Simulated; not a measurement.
End structure of the (101) surface of orthorhombic SrSnO3 in its 1x1 cell (cut with top plane 4 O + 2 Sr, bottom plane 4 O), relaxed from an ideal cut (the real face may reconstruct), with unlike faces, outermost plane spacing 0.06 Å in the ideal cut (in the relaxation O ended outermost):

```yaml
crystal:
  lattice:
    - [8.17892, 0.00000, 0.00000]
    - [0.00000, 8.19262, 0.00000]
    - [0.00000, 0.00000, 27.00000]
  atoms:
    - { symbol: O, position: [0.25000, 0.21035, 0.30279] }
    - { symbol: O, position: [0.54154, 0.99613, 0.30696] }
    - { symbol: O, position: [0.95846, 0.99613, 0.30696] }
    - { symbol: O, position: [0.75000, 0.69981, 0.30673] }
    - { symbol: Sn, position: [0.00599, 0.24169, 0.31608] }
    - { symbol: Sn, position: [0.99699, 0.74986, 0.31643] }
    - { symbol: Sn, position: [0.49401, 0.24169, 0.31608] }
    - { symbol: Sn, position: [0.50301, 0.74986, 0.31643] }
    - { symbol: O, position: [0.25000, 0.76795, 0.32410] }
    - { symbol: O, position: [0.02296, 0.49565, 0.32418] }
    - { symbol: O, position: [0.47704, 0.49565, 0.32418] }
    - { symbol: O, position: [0.75000, 0.26676, 0.32467] }
    - { symbol: Sr, position: [0.75000, 0.00736, 0.38332] }
    - { symbol: Sr, position: [0.75000, 0.50770, 0.38432] }
    - { symbol: O, position: [0.03852, 0.21554, 0.39097] }
    - { symbol: O, position: [0.46148, 0.21554, 0.39097] }
    - { symbol: O, position: [0.53770, 0.78003, 0.39115] }
    - { symbol: O, position: [0.96230, 0.78003, 0.39115] }
    - { symbol: Sr, position: [0.25000, 0.48325, 0.39098] }
    - { symbol: Sr, position: [0.25000, 0.98414, 0.39392] }
    - { symbol: O, position: [0.25000, 0.71852, 0.45158] }
    - { symbol: O, position: [0.54070, 0.49605, 0.45580] }
    - { symbol: O, position: [0.95930, 0.49605, 0.45580] }
    - { symbol: O, position: [0.75000, 0.20071, 0.45735] }
    - { symbol: Sn, position: [0.00033, 0.74547, 0.46683] }
    - { symbol: Sn, position: [0.00024, 0.24734, 0.46699] }
    - { symbol: Sn, position: [0.49967, 0.74547, 0.46683] }
    - { symbol: Sn, position: [0.49976, 0.24734, 0.46699] }
    - { symbol: O, position: [0.25000, 0.29420, 0.47502] }
    - { symbol: O, position: [0.03967, 0.99694, 0.47637] }
    - { symbol: O, position: [0.46033, 0.99694, 0.47637] }
    - { symbol: O, position: [0.75000, 0.77481, 0.48058] }
    - { symbol: Sr, position: [0.75000, 0.50660, 0.53537] }
    - { symbol: Sr, position: [0.75000, 0.01480, 0.53772] }
    - { symbol: O, position: [0.04106, 0.71246, 0.54232] }
    - { symbol: O, position: [0.45894, 0.71246, 0.54232] }
    - { symbol: O, position: [0.54012, 0.27863, 0.54309] }
    - { symbol: O, position: [0.95988, 0.27863, 0.54309] }
    - { symbol: Sr, position: [0.25000, 0.97677, 0.54454] }
    - { symbol: Sr, position: [0.25000, 0.48255, 0.54822] }
    - { symbol: O, position: [0.25000, 0.20911, 0.60565] }
    - { symbol: O, position: [0.54720, 0.99484, 0.60867] }
    - { symbol: O, position: [0.95280, 0.99484, 0.60867] }
    - { symbol: O, position: [0.75000, 0.69338, 0.60809] }
    - { symbol: Sn, position: [0.99781, 0.24378, 0.61958] }
    - { symbol: Sn, position: [0.00063, 0.74551, 0.61875] }
    - { symbol: Sn, position: [0.50219, 0.24378, 0.61958] }
    - { symbol: Sn, position: [0.49937, 0.74551, 0.61875] }
    - { symbol: O, position: [0.25000, 0.79745, 0.62493] }
    - { symbol: O, position: [0.04477, 0.49454, 0.62720] }
    - { symbol: O, position: [0.45523, 0.49454, 0.62720] }
    - { symbol: O, position: [0.75000, 0.27938, 0.63470] }
    - { symbol: Sr, position: [0.75000, 0.99613, 0.68463] }
    - { symbol: Sr, position: [0.75000, 0.53269, 0.68605] }
    - { symbol: O, position: [0.04138, 0.21943, 0.69468] }
    - { symbol: O, position: [0.45862, 0.21943, 0.69468] }
    - { symbol: O, position: [0.53734, 0.76502, 0.69385] }
    - { symbol: O, position: [0.96266, 0.76502, 0.69385] }
    - { symbol: Sr, position: [0.25000, 0.45395, 0.69153] }
    - { symbol: Sr, position: [0.25000, 0.00014, 0.69047] }
```

Model: 60-atom slab, O36Sn12Sr12, 10.8 Å thick at the start, 3x3x1 mesh, Fermi-Dirac 0.025 eV, dipole correction, single point; on the structure that PBE left under its start's symmetry; no spin, no spin-orbit, no U.

### Question
Predict the surface energy (mean of two unlike faces) from r2SCAN, at the PBE geometry.

### Answer
1.34 J/m²
